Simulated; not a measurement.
End structure of the (10-10) surface of 2H silicon carbide (a metastable polymorph) in its 1x1 cell (cut with top plane C + Si, bottom plane C + Si), relaxed from an ideal cut (the real face may reconstruct):

```yaml
crystal:
  lattice:
    - [3.09217, 0.00000, 0.00000]
    - [0.00000, 5.07395, 0.00000]
    - [0.00000, 0.00000, 28.00000]
  atoms:
    - { symbol: C, position: [0.50000, 0.36402, 0.34397] }
    - { symbol: Si, position: [0.50000, 0.02307, 0.34964] }
    - { symbol: C, position: [0.00000, 0.86467, 0.37110] }
    - { symbol: Si, position: [0.00000, 0.49072, 0.37004] }
    - { symbol: C, position: [0.00000, 0.37857, 0.43655] }
    - { symbol: Si, position: [0.00000, 0.00501, 0.43689] }
    - { symbol: C, position: [0.50000, 0.87714, 0.46772] }
    - { symbol: Si, position: [0.50000, 0.50079, 0.46786] }
    - { symbol: C, position: [0.50000, 0.37714, 0.53228] }
    - { symbol: Si, position: [0.50000, 0.00079, 0.53214] }
    - { symbol: C, position: [0.00000, 0.87857, 0.56345] }
    - { symbol: Si, position: [0.00000, 0.50501, 0.56311] }
    - { symbol: C, position: [0.00000, 0.36467, 0.62890] }
    - { symbol: Si, position: [0.00000, 0.99072, 0.62996] }
    - { symbol: C, position: [0.50000, 0.86402, 0.65603] }
    - { symbol: Si, position: [0.50000, 0.52307, 0.65036] }
```

Set-up: 16 atoms, C8Si8, 8.9 Å thick at the start (thin: gaps and levels are the slab's own); mesh 6x4x1; 0.025 eV smearing; dipole correction on; all atoms relaxed; start symmetry kept, larger cells not searched; no spin, no spin-orbit, no U.

Estimate the highest filled level below the top vacuum level that PBE run with an electronic-structure code returns for this input.

5.50 eV

Estimate the gap of the slab on its k-mesh that PBE returns for this input.

1.49 eV
